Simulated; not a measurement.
Inside the gap of an insulator the Bloch states are evanescent, with a wavenumber k + iκ along the transport direction.

Consider the following.

```
ZrO4Si
1.0
    5.99533     0.00000     0.00000
    0.00000     6.61984     0.00000
    2.99767    -3.30992     3.30992
Zr Si O
2 2 8
Direct
  0.00000   0.00000   0.00000
  0.75000   0.50000   0.00000
  0.50000   0.00000   0.00000
  0.25000   0.50000   0.00000
  0.67930   0.81598   0.00000
  0.24528   0.68402   0.36804
  0.67930   0.18402   0.00000
  0.61332   0.31598   0.63196
  0.07070   0.68402   0.00000
  0.13668   0.18402   0.36804
  0.07070   0.31598   0.00000
  0.50472   0.81598   0.63196
```

Space group of this cell: I4_1/amd. The cell is taken as given.

Transport runs along the normal of the first two printed cell vectors, the (100) plane of the conventional cell.

The gap is the functional's own. No spin-orbit coupling. Mid-gap values are interpolated on the energy grid.

**Question.** State the band gap and the smallest decay constant κ at mid-gap according to r2SCAN.

**Answer.** Gap 5.24 eV on a 10×10×10 mesh; κ = 0.422 1/Å, at the zone centre.
